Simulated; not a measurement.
TiSe2 (1×1) on GaS (1×1), started at antiparallel, shifted by (2/3,1/3) (TiSe2 octahedral (1T); facing atoms over hollows or bridges; layers strained to one cell)

Computed with PBE+D3(BJ) (plane waves to 420 eV, PAW). No spin–orbit coupling; the runs are not spin-polarised. Its k-point mesh 15×15×1, Fermi–Dirac width 0.05 eV. A dipole correction is on.

The gap between facing atomic planes comes out as 3.05 Å and the step of the vacuum level across the stack (top less bottom) comes out as +0.04 eV. The in-plane strain of TiSe2 against the same sheet relaxed alone comes out as +3.1 %, the interaction energy of the frozen layers is -21.7 meV/Å² and the interaction energy without the D3 term at this geometry is +4.4 meV/Å². The work functions of the lower and upper faces is 5.37 and 5.42 eV and the electron and hole barriers of GaS, by shifting the isolated sheet's edges rigidly with the potential inside it comes out as 1.64 and 0.90 eV. The work function of the TiSe2 sheet alone, frozen as in the stack, comes out as 5.38 eV and the electron barrier by the Schottky–Mott rule, from the layers frozen as in the stack is 1.66 eV.

```yaml
crystal:
  lattice:
    - [3.59134, 0.00000, 0.00000]
    - [-1.79567, 3.11019, 0.00000]
    - [0.00000, 0.00000, 28.84000]
  atoms:
    - { symbol: S, position: [0.66667, 0.33333, 0.31355] }
    - { symbol: Ga, position: [0.33333, 0.66667, 0.35142] }
    - { symbol: Ga, position: [0.33333, 0.66667, 0.43634] }
    - { symbol: S, position: [0.66667, 0.33333, 0.47408] }
    - { symbol: Se, position: [0.00000, 0.00000, 0.57990] }
    - { symbol: Ti, position: [0.66667, 0.33333, 0.63232] }
    - { symbol: Se, position: [0.33333, 0.66667, 0.68501] }
```
